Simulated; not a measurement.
# TiH2, response to strain

The parent structure is TiH2 (space group I4/mmm, No. 139; a = 3.1116 Å, c = 4.3320 Å; relaxed with 0.1 eV smearing). Axes: x, y, z lie along a, b, c of the conventional cell.

Strains are applied to the cell and any free atomic positions relax; under biaxial strain the out-of-plane vector relaxes too.

The values are results of PBEsol, without spin-orbit coupling, not measurements.

Notes on the quantities. energy relative to the base: free energy F; pressure: mean of the normal stresses, compression positive.

```tsv
variant	energy relative to the base	pressure	shortest interatomic distance	space group
base	0 meV/atom	0.0 GPa	1.896 Å	I4/mmm (No. 139)
biaxial strain −2.52 %, plane normal [001], relaxed out of plane	+0.5 meV/atom	0.6 GPa	1.893 Å	I4/mmm (No. 139)
isotropic strain −5.56 %	+108 meV/atom	36.3 GPa	1.790 Å	I4/mmm (No. 139)
isotropic strain +5.94 %	+88 meV/atom	-18.6 GPa	2.008 Å	I4/mmm (No. 139)
uniaxial strain ε_yy = −4.66 %	+8.5 meV/atom	7.9 GPa	1.857 Å	Immm (No. 71)
uniaxial strain ε_zz = −0.97 %	+0.3 meV/atom	1.5 GPa	1.890 Å	I4/mmm (No. 139)
```

Whether these cells are dynamically stable was not tested. All final runs are without spin polarisation.
